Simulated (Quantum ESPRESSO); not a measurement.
Several settings converged on Zr (P-3m1, 2 atoms in the cell)

```xyz
2
Lattice="3.2462 0.0000 0.0000 -1.6231 2.8112 0.0000 0.0000 0.0000 5.1757" Properties=species:S:1:pos:R:3 pbc="T T T"
Zr     0.0000     1.8742     1.3439
Zr     1.6231     0.9371     3.8818
```

Base method: PBE, SSSP 1.1.2 efficiency (PBE) pseudopotentials (plane waves; Quantum ESPRESSO).

Base settings: ecutwfc = 40 Ry; ecutrho = 320 Ry; occupations = smearing; smearing = gauss; degauss = 0.0073499 Ry; potentials = {Zr: Zr_pbe_v1.uspp.F.UPF}; K_POINTS = automatic 7 7 4 0 0 0; conv_thr = 1e-10 Ry.

The count of work is k-points × plane waves × bands × iterations; it is no time. Core times come from one kind of shared machine, to one figure; runs under 30 s give none.

**The k-point mesh**

The second cell is the first with its lattice scaled by 0.98.

Only quantities that move along the ladder and can be compared are tabulated.

| K_POINTS | free energy less the last step's (meV/atom) | energy of the compressed cell less the first (meV/atom) | pressure (GPa) | largest difference of a force vector from the last step's (eV/Å) | count of work / last |
|---|---|---|---|---|---|
| automatic 2 2 1 0 0 0 | -380.80 | -13.54 | -4.61 | 0.131 | 0.0042 |
| automatic 2 2 2 0 0 0 | -535.18 | -74.07 | -10.77 | 0.386 | 0.0093 |
| automatic 3 3 2 0 0 0 | -49.34 | 9.65 | -1.79 | 0.078 | 0.014 |
| automatic 4 4 3 0 0 0 | 34.23 | 26.43 | 0.01 | 0.041 | 0.019 |
| automatic 6 6 3 0 0 0 | 29.92 | 21.80 | -0.32 | 0.047 | 0.036 |
| automatic 7 7 4 0 0 0 | 2.29 | 19.12 | -0.74 | 0.018 | 0.059 |
| automatic 8 8 5 0 0 0 | 0.72 | 19.50 | -0.71 | 0.007 | 0.085 |
| automatic 10 10 6 0 0 0 | 0.15 | 17.22 | -0.94 | 0.027 | 0.15 |
| automatic 21 21 11 0 0 0 | 0.00 | 18.50 | -0.81 | 0.000 | 1.0 |

Coarsest K_POINTS that holds the pressure within 0.2 GPa: not settled: the last two steps still differ by 0.12 GPa, over half the tolerance, so the ladder does not show it.

Coarsest K_POINTS that holds the free energy within 5 meV/atom of the last step, with all finer ones: automatic 7 7 4 0 0 0, at 0.059 of the last step's count of work; the step before is off by 30 meV/atom.

Coarsest K_POINTS that holds the energy of the compressed cell less the first within 2 meV/atom: not settled: the last two steps still differ by 1.3 meV/atom, over half the tolerance, so the ladder does not show it.

**The k-point mesh at a smearing width of 0.3 eV**

In this ladder: degauss = 0.02205 Ry.

Only quantities that move along the ladder and can be compared are tabulated.

```tsv
K_POINTS	free energy less the last step's (meV/atom)	pressure (GPa)	largest difference of a force vector from the last step's (eV/Å)	count of work / last	core time / last (rough)
automatic 4 4 3 0 0 0	27.12	0.02	0.002	0.012	–
automatic 5 5 3 0 0 0	-2.21	-0.51	0.007	0.017	–
automatic 6 6 4 0 0 0	-0.11	-0.93	0.017	0.037	–
automatic 9 9 5 0 0 0	-0.66	-0.78	0.004	0.069	0.1
automatic 13 13 7 0 0 0	0.00	-0.73	0.000	0.19	0.2
automatic 19 19 10 0 0 0	0.00	-0.73	0.000	0.55	0.4
automatic 23 23 13 0 0 0	0.00	-0.73	0.000	1.0	1
```

Coarsest K_POINTS that holds the free energy within 0.5 meV/atom of the last step, with all finer ones: automatic 13 13 7 0 0 0, at 0.19 of the last step's count of work and about 0.2 of the last step's time; the step before is off by 0.66 meV/atom.

Coarsest K_POINTS that holds the pressure within 0.1 GPa of the last step, with all finer ones: automatic 9 9 5 0 0 0, at 0.069 of the last step's count of work and about 0.1 of the last step's time; the step before is off by 0.20 GPa.

Coarsest K_POINTS that holds the forces within 0.005 eV/Å of the last step, with all finer ones: automatic 9 9 5 0 0 0, at 0.069 of the last step's count of work and about 0.1 of the last step's time; the step before is off by 0.017 eV/Å.

**The width of cold smearing**

In this ladder: smearing = cold; K_POINTS = automatic 12 12 7 0 0 0.

Narrow widths need finer meshes than wide ones, so the last steps can hold mesh noise.

Only quantities that move along the ladder and can be compared are tabulated; pressure and forces are left out, as mesh noise rules them at narrow widths.

```tsv
degauss	free energy less the last step's (meV/atom)	core time / last (rough)
0.073499 Ry	11.96	0.9
0.036749 Ry	4.53	0.6
0.02205 Ry	-3.24	0.8
0.0147 Ry	-2.19	–
0.0073499 Ry	0.00	1
```

State of the free energy at the end of the ladder: still drifting one way, by 3.2 meV/atom over the last two steps, so the last step is no safe reference.

On the base run: the starting cell has typed, rounded lattice constants, without a prior relaxation at this level. Its lattice was rescaled by up to half a per cent. One atom was moved a little off its site on purpose.

Left out of this page: 2 runs of the series outside the window shown, repeating another row's setting, or not comparable.
